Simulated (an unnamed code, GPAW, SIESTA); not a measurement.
**Code comparison for TiN₂ (I4/mcm, 6 atoms in the cell)**

Self-consistent single point.

```xyz
6
Lattice="-2.1741 2.1741 2.6619 2.1741 -2.1741 2.6619 2.1741 2.1741 -2.6619" Properties=species:S:1:pos:R:3 pbc="T T T"
Ti     0.0000     0.0000     1.3310
Ti     0.0000     0.0000     3.9929
N      1.6848     0.4892     0.0000
N      0.4892     1.6848     2.6619
N      1.6848    -0.4892     2.6619
N      0.4892     2.6633     0.0000
```

Shared settings, as the unnamed code writes them: kpoints.mp_grid.grid = 9 9 9; scf.occupations.method = fermi_dirac; scf.occupations.width = 0.1 eV. Potentials and cutoffs stand in the table.

| code | model | pressure (GPa) | largest force (eV/Å) | cutoff |
|---|---|---|---|---|
| unnamed code | LDA (PW92), PAW files made with PBE | -17.79 | 0.365 | default |
| SIESTA | LDA PW92, numerical atomic orbitals TZP, PseudoDojo LDA standard norm-conserving potentials (rewritten from UPF to PSML) | -17.20 | 0.270 | grid 400 Ry |
| GPAW | LDA (Perdew-Wang 92), GPAW PAW datasets LDA (gpaw-data 1.0.1) | – | 0.330 | 900 eV |

A dash marks a value that a program does not give, or that is left out as unsure.

On the unnamed code's run: spin polarisation is off, so a magnetic state, if there is one, cannot be reached.

The spread over the programs that give each value: pressure within 0.59 GPa; size of the largest force within 0.095 eV/Å. The sizes hide a difference in sign: SIESTA's forces on the N atoms point the opposite way to those of the unnamed code and GPAW. The unnamed code and GPAW pull the N–N pairs together, SIESTA pushes them apart.

SIESTA uses small atom-centred bases, whose incompleteness enters pressures, forces and empty levels differently from a plane-wave cutoff. The unnamed code's pressure is given at a fixed set of plane waves, as the other plane-wave codes print theirs; with its correction for the finite basis it is -17.17 GPa (the shift of 0.62 GPa shows how far the cutoff is from converged). The pressure of GPAW is left out: its cutoff lies under the one at which its stress was checked. Because of the reversed direction, SIESTA's force vectors lie up to 0.618 eV/Å from the median of the plane-wave programs, more than the forces themselves.

The starting cell comes from a database of computed structures (which also holds hypothetical and non-ambient phases and stackings), without a prior relaxation at this level.

Left out of this page: FLEUR (not drawn, or without a comparable value).

Keys are those of the unnamed code.
